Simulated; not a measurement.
**Response to strain in ZnS**

The reference is ZnS in the wurtzite structure (space group P6_3mc, No. 186).

```yaml
crystal:
  lattice:
    - [3.84511, 0.00000, 0.00000]
    - [-1.92255, 3.32996, 0.00000]
    - [0.00000, 0.00000, 6.30566]
  atoms:
    - { symbol: Zn, position: [0.66667, 0.33333, 0.99985] }
    - { symbol: Zn, position: [0.33333, 0.66667, 0.49985] }
    - { symbol: S, position: [0.66667, 0.33333, 0.62535] }
    - { symbol: S, position: [0.33333, 0.66667, 0.12535] }
```

Cartesian axes are those of the cell as printed.

Strains are applied to the cell and any free atomic positions relax; under biaxial strain the out-of-plane vector relaxes too.

Calculations: PBE (PAW, spin-orbit coupling left out).

Notes on the quantities. energy relative to the base: free energy F; pressure: mean of the normal stresses, compression positive.

```tsv
case	space group	energy relative to the base	pressure	band gap	volume per atom
base	P6_3mc (No. 186)	0 meV/atom	0.00 GPa	2.08 eV	20.18 Å³
biaxial strain −1.34 %, plane normal [001], relaxed out of plane	P6_3mc (No. 186)	–	1.35 GPa	2.09 eV	19.80 Å³
isotropic strain +1.38 %	P6_3mc (No. 186)	…	…	…	21.03 Å³
isotropic strain +2.93 %	P6_3mc (No. 186)	+30 meV/atom	-4.94 GPa	1.71 eV	22.01 Å³
uniaxial strain ε_xx = +2.68 %	Cmc2_1 (No. 36)	+5.0 meV/atom	-1.72 GPa	1.94 eV	20.73 Å³
uniaxial strain ε_zz = +3.20 %	P6_3mc (No. 186)	+8.4 meV/atom	-2.06 GPa	1.85 eV	20.83 Å³
```

### Question
Some entries are withheld; estimate them.

### Answer

- isotropic strain +1.38 %, energy relative to the base: +7.1 meV/atom
- isotropic strain +1.38 %, pressure: -2.60 GPa
- isotropic strain +1.38 %, band gap: 1.90 eV

No phonon test of stability was made.
